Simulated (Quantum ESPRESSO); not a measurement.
**Input and output of a self-consistent single point for Y2Ni2Sn (Immm, 5 atoms in the cell) (Quantum ESPRESSO)**

Method of the run: PBEsol, GBRV 1.5 ultrasoft (PBESOL) pseudopotentials (plane waves; Quantum ESPRESSO).

This input was run:

```fortran
&CONTROL
   calculation = 'scf'
   prefix = 'y2ni2sn'
   outdir = './tmp'
   pseudo_dir = './'
   tprnfor = .true.
   tstress = .true.
/
&SYSTEM
   ibrav = 0
   nat = 5
   ntyp = 3
   ecutwfc = 50
   ecutrho = 400
   occupations = 'smearing'
   smearing = 'fermi-dirac'
   degauss = 0.0099958
/
&ELECTRONS
   conv_thr = 1.0e-11
/
ATOMIC_SPECIES
Y     88.9058  y_pbesol_v1.4.uspp.F.UPF
Ni    58.6934  ni_pbesol_v1.4.uspp.F.UPF
Sn   118.7100  sn_pbesol_v1.4.uspp.F.UPF
ATOMIC_POSITIONS {crystal}
Y     0.70322000    0.20322000    0.50000000
Y     0.29678000    0.79678000    0.50000000
Ni    0.71180000    0.50000000    0.21180000
Ni    0.28820000    0.50000000    0.78820000
Sn    0.00000000    0.00000000    0.00000000
K_POINTS {automatic}
5 5 5  0 0 0
CELL_PARAMETERS {angstrom}
  -2.13574000     2.79783500     4.14642000
   2.13574000    -2.79783500     4.14642000
   2.13574000     2.79783500    -4.14642000
```

Log, with long lists cut:

```
     Message from routine setup:
     using ibrav=0 with symmetry is DISCOURAGED, use correct ibrav instead
     G-vector sticks info
     --------------------
     sticks:   dense  smooth     PW     G-vecs:    dense   smooth      PW
     Sum        3319    1659    507                90369    31891    5259

     bravais-lattice index     =            0
     lattice parameter (alat)  =      10.2781  a.u.
     unit-cell volume          =     668.8063 (a.u.)^3
     number of atoms/cell      =            5
     number of atomic types    =            3
     number of electrons       =        72.00
     number of Kohn-Sham states=           43
     kinetic-energy cutoff     =      50.0000  Ry
     charge density cutoff     =     400.0000  Ry
     scf convergence threshold =      1.0E-11
     mixing beta               =       0.7000
     number of iterations used =            8  plain     mixing
     Exchange-correlation= SLA  PW   PSX  PSC
                           (   1   4  10   8   0   0   0)

     crystal axes: (cart. coord. in units of alat)
               a(1) = (  -0.392676   0.514408   0.762358 )
               a(2) = (   0.392676  -0.514408   0.762358 )
               a(3) = (   0.392676   0.514408  -0.762358 )

     reciprocal axes: (cart. coord. in units 2 pi/alat)
               b(1) = (  0.000000  0.971991  0.655860 )
               b(2) = (  1.273315  0.000000  0.655860 )
               b(3) = (  1.273315  0.971991  0.000000 )

     ./y_pbesol_v1.4.uspp.F.UPF
     Pseudo is Ultrasoft + core correction, Zval = 11.0
     Using radial grid of  885 points,  6 beta functions with:
     Q(r) pseudized with  8 coefficients,  rinner =    1.200   1.200   1.200
                                                       1.200   1.200

     ./ni_pbesol_v1.4.uspp.F.UPF
     Pseudo is Ultrasoft + core correction, Zval = 18.0
     Using radial grid of  865 points,  6 beta functions with:
     Q(r) pseudized with 10 coefficients,  rinner =    0.980   0.980   0.980
                                                       0.980   0.980

     ./sn_pbesol_v1.4.uspp.F.UPF
     Pseudo is Ultrasoft + core correction, Zval = 14.0
     Using radial grid of  891 points,  6 beta functions with:
     Q(r) pseudized with  8 coefficients,  rinner =    1.350   1.350   1.350
                                                       1.350   1.350

     atomic species   valence    mass     pseudopotential
     Y                11.00    88.90580     Y ( 1.00)
     Ni               18.00    58.69340     Ni( 1.00)
     Sn               14.00   118.71000     Sn( 1.00)

      8 Sym. Ops., with inversion, found

   Cartesian axes

     site n.     atom                  positions (alat units)
         1        Y      tau(   1) = (   0.0000000   0.5144082   0.3098528  )
         2        Y      tau(   2) = (   0.3926758  -0.0000000   0.4525053  )
         3        Ni     tau(   3) = (   0.0000000   0.2179033   0.7623582  )
         4        Ni     tau(   4) = (   0.3926758   0.2965049  -0.0000000  )
         5        Sn     tau(   5) = (   0.0000000   0.0000000   0.0000000  )

     number of k points=    27  Fermi-Dirac smearing, width (Ry)=  0.0100
                       cart. coord. in units 2pi/alat
        k(    1) = (   0.0000000   0.0000000   0.0000000), wk =   0.0160000
        k(    2) = (   0.2546630   0.1943982   0.0000000), wk =   0.0640000
        k(    3) = (   0.5093260   0.3887963   0.0000000), wk =   0.0640000
   [... 24 lines left out ...]

     Dense  grid:    90369 G-vectors     FFT dimensions: (  72,  72,  72)

     Smooth grid:    31891 G-vectors     FFT dimensions: (  48,  48,  48)

     Initial potential from superposition of free atoms

     starting charge      66.9917, renormalised to      72.0000

     Self-consistent Calculation

     iteration #  1     ecut=    50.00 Ry     beta= 0.70
     Davidson diagonalization with overlap
     ethr =  1.00E-02,  avg # of iterations =  3.4

     total energy              =    -954.76794811 Ry
     estimated scf accuracy    <     102.08144322 Ry

     iteration #  2     ecut=    50.00 Ry     beta= 0.70
     Davidson diagonalization with overlap
     ethr =  1.00E-02,  avg # of iterations =  6.1

     total energy              =   -1006.51442708 Ry
     estimated scf accuracy    <     315.63119294 Ry

     iteration #  3     ecut=    50.00 Ry     beta= 0.70
     Davidson diagonalization with overlap
     ethr =  1.00E-02,  avg # of iterations =  4.7

     total energy              =   -1033.14367368 Ry
     estimated scf accuracy    <      40.50165737 Ry

   [... 23 blocks of this kind left out ...]

     iteration # 27     ecut=    50.00 Ry     beta= 0.70
     Davidson diagonalization with overlap
     ethr =  2.49E-12,  avg # of iterations =  3.3

     total energy              =   -1030.63591341 Ry
     estimated scf accuracy    <          3.5E-11 Ry

     iteration # 28     ecut=    50.00 Ry     beta= 0.70
     Davidson diagonalization with overlap
     ethr =  1.00E-13,  avg # of iterations =  5.0

     End of self-consistent calculation

          k = 0.0000 0.0000 0.0000 (  3983 PWs)   bands (ev):

   -89.3191 -89.3082 -49.9697 -49.8795 -49.8702 -49.8699 -49.8176 -49.8079
   -28.9973 -28.9301  -9.2466  -9.1984  -9.0537  -8.9325  -8.9218  -8.8990
    -7.5047  -7.4973  -7.4797  -7.4674  -7.4548   4.3258   9.3371  10.1796
    10.6377  10.6867  10.7211  11.6323  11.8286  11.8295  11.8989  12.0477
    12.1326  12.2728  12.4478  13.1462  13.5445  13.6012  13.9133  14.9928
    16.4947  16.8547  17.4557

          k = 0.2547 0.1944 0.0000 (  3997 PWs)   bands (ev):

   -89.3190 -89.3083 -49.9688 -49.8794 -49.8710 -49.8699 -49.8176 -49.8080
   -28.9889 -28.9367  -9.2030  -9.1997  -9.0316  -9.0230  -8.9217  -8.9120
    -7.5004  -7.4984  -7.4818  -7.4737  -7.4567   4.7964   9.0043   9.9675
    10.4696  10.9309  11.1595  11.3278  11.4104  11.7316  11.7402  11.9625
    12.1051  12.4218  12.4957  13.1649  13.6557  14.1569  14.2931  14.3151
    16.5341  16.6348  16.7269

   [... 25 blocks of this kind left out ...]

     the Fermi energy is    13.3819 ev

!    total energy              =   -1030.63591341 Ry
     estimated scf accuracy    <          3.2E-12 Ry
     smearing contrib. (-TS)   =      -0.01636292 Ry
     internal energy E=F+TS    =   -1030.61955049 Ry

     The total energy is F=E-TS. E is the sum of the following terms:
     one-electron contribution =    -640.60813500 Ry
     hartree contribution      =     358.16907360 Ry
     xc contribution           =    -167.57016445 Ry
     ewald contribution        =    -580.61032465 Ry

     convergence has been achieved in  28 iterations

     Forces acting on atoms (cartesian axes, Ry/au):

     atom    1 type  1   force =     0.00000000   -0.00000000    0.00045297
     atom    2 type  1   force =    -0.00000000   -0.00000000   -0.00045297
     atom    3 type  2   force =     0.00000000    0.00035189    0.00000000
     atom    4 type  2   force =     0.00000000   -0.00035189    0.00000000
     atom    5 type  3   force =     0.00000000    0.00000000    0.00000000

     Total force =     0.000811     Total SCF correction =     0.000010

          total   stress  (Ry/bohr**3)                   (kbar)     P=      -32.48
  -0.00028208   0.00000000   0.00000000          -41.50        0.00        0.00
  -0.00000000  -0.00019564   0.00000000           -0.00      -28.78        0.00
   0.00000000   0.00000000  -0.00018476            0.00        0.00      -27.18

   JOB DONE.
```

The run converged in 28 iterations.

The starting cell comes from a database of computed structures (which also holds hypothetical and non-ambient phases and stackings), without a prior relaxation at this level. Spin polarisation is off. With a pressure of about -3 GPa the cell is away from its equilibrium volume at this level.

Cost on one core of a shared machine: roughly 4 min.
